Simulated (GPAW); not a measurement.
GPAW is run on a (101) slab of Ca2Pb (cut from a parent of space group no. 225; 12 atoms in the cell), and the run fails. The aim is a self-consistent single point with DFT PBEsol, plane waves, GPAW PAW datasets PBEsol (made by gpaw-setup).

Cell that was meant: a = 7.6032 Å, b = 10.7525 Å, c = 12.6881 Å, α = 90.00°, β = 90.00°, γ = 90.00°.

Part of the input:

```python
            nbands=-20,
            convergence={'density': 1e-05},
            symmetry={'symmorphic': False, 'tolerance': 0.0005},
            poissonsolver={'dipolelayer': 'xy'},
            maxiter=150)

atoms.calc = calc
```

The program printed (abridged):

```
Input parameters:
  convergence: {density: 1e-05}
  kpts: {gamma: True,
         size: (3, 2, 1)}
  maxiter: 150
  mode: {ecut: 600.0,
         name: pw}
  nbands: -20
  occupations: {fixmagmom: False,
                name: fermi-dirac,
                width: 0.05}
  poissonsolver: {dipolelayer: xy}
  symmetry: {symmorphic: False,
             tolerance: 0.0005}
  xc: PBEsol

species:
  Ca:
    name: Calcium
    Z: 20.0
    valence: 10
    core: 10
    charge: 0.0
    file: Ca.PBEsol.gz

    # Using partial waves for Ca as LCAO basis

  Pb:
    name: Lead
    Z: 82.0
    valence: 14
    core: 68
    charge: 0.0
    file: Pb.PBEsol.gz

    # Using partial waves for Pb as LCAO basis

Reference energy: -2416392.397676  # eV

Spin-paired calculation

Convergence criteria:
 Maximum [total energy] change in last 3 cyles: 0.0005 eV / valence electron
 Maximum integral of absolute [dens]ity change: 1e-05 electrons / valence electron
 Maximum integral of absolute [eigenst]ate change: 4e-08 eV^2 / valence electron
 Maximum number of scf [iter]ations: 150

Symmetries present (total): 2
6 k-points: 3 x 2 x 1 Monkhorst-Pack grid + [0.000000,1/4,0.000000]
4 k-points in the irreducible part of the Brillouin zone
       k-points in crystal coordinates                weights
   0:     0.00000000    0.00000000    0.00000000          1/6
   1:     0.00000000    0.50000000    0.00000000          1/6
   2:     0.33333333    0.00000000    0.00000000          2/6
   3:     0.33333333    0.50000000    0.00000000          2/6

Wave functions: Plane wave expansion
  Cutoff energy: 600.000 eV
  Number of coefficients (min, max): 34600, 34675
  Pulay-stress correction: 0.000000 eV/Ang^3 (de/decut=0.000000)

Occupation numbers: Fermi-Dirac:
  width: 0.0500  # eV

Eigensolver

Densities:
  Coarse grid: 45*63*72 grid
  Fine grid: 90*126*144 grid
  Total Charge: 0.000000

Density mixing:
  Method: separate
  Backend: pulay
  Linear mixing parameter: 0.05
  old densities: 5
  Damping of long wavelength oscillations: 50

Traceback (most recent call last):
   [... frames left out ...]
ValueError: System must be non-periodic perpendicular to dipole-layer.
```

Q: Read the log: what does the program object to, and what is the fix?

A: The fault is a dipole-layer correction with periodic boundaries across the vacuum. This correction needs a non-periodic third direction. To fix it, make the third direction non-periodic. The program stopped before any SCF iteration.

The sound input it was made from differs as follows (other fixes are possible):
```diff
-            poissonsolver={'dipolelayer': 'xy'},
```

With that input, the run converged in 41 iterations: free energy E − TS (from the program's reference atoms) -35.0538 eV; Fermi level (on the code's own zero) 0.04 eV; pressure averaged over the cell with its vacuum -0.88 GPa; largest force (vector length) 0.553 eV/Å (DFT PBEsol, plane waves, GPAW PAW datasets PBEsol (made by gpaw-setup)).

On the sound input: the starting cell comes from a database of computed structures (which also holds hypothetical and non-ambient phases and stackings), without a prior relaxation at this level. The slab is cut from that crystal, and its faces are unrelaxed. Spin-orbit coupling is off.
